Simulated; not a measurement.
Subject: the energy of one form of GaN over another. The value is E(A) − E(B), in meV per atom.

A: GaN (rock salt, Fm-3m), 2 atoms in the cell; this is a cell whose start was taken from, or built on, an entry of a structure database, and that this text hasn't matched to a measured one, k-point mesh 14×14×14 on the run's own vectors.
```
GaN
1.0
    0.00000     2.13415     2.13415
    2.13415     0.00000     2.13415
    2.13415     2.13415     0.00000
Ga N
1 1
Direct
  0.00000   0.00000   0.00000
  0.50000   0.50000   0.50000
```

B: GaN (wurtzite, P6₃mc), 4 atoms in the cell, k-point mesh 12×12×8 on the run's own vectors.
```xyz
4
Lattice="3.2184 0.0000 0.0000 -1.6092 2.7872 0.0000 0.0000 0.0000 5.2432" Properties=species:S:1:pos:R:3 pbc="T T T"
Ga     1.6092     0.9291     2.6170
Ga     0.0000     1.8581     5.2386
N      1.6092     0.9291     4.5923
N      0.0000     1.8581     1.9707
```

All numbers come from an electronic-structure code, plane waves with PAW, the program's default PAW set, cutoff 420 eV, 500 eV for r2SCAN. The structures are at rest with PBE; other levels are single points on them. HSE06 runs on coarser k-point meshes, mended by the PBE difference between the two meshes. Neutral cells; Fermi-Dirac smearing of at most 0.05 eV in the solids, energies taken to zero width. The lattices are those relaxed with PBE, so at other levels the solids can be strained, which adds to the spread. A dispersion term (D3(BJ), or D4 for r2SCAN) was computed beside these levels and is taken off wherever the name lacks it. Nuclei at rest; no vibrational terms. No phonons were computed, so the higher form may be unstable once its symmetry is let go.

Question: Give the value at the level r2SCAN.

Answer: 476 meV/atom for A less B, so GaN (wurtzite, P6₃mc) (B) lies lower.

Question: How does the value move with the functional?

Answer: 
```tsv
Level	value (meV/atom)	less r2SCAN
HSE06	481	5
```

The levels shown span 5 meV/atom, from r2SCAN (476) to HSE06 (481).
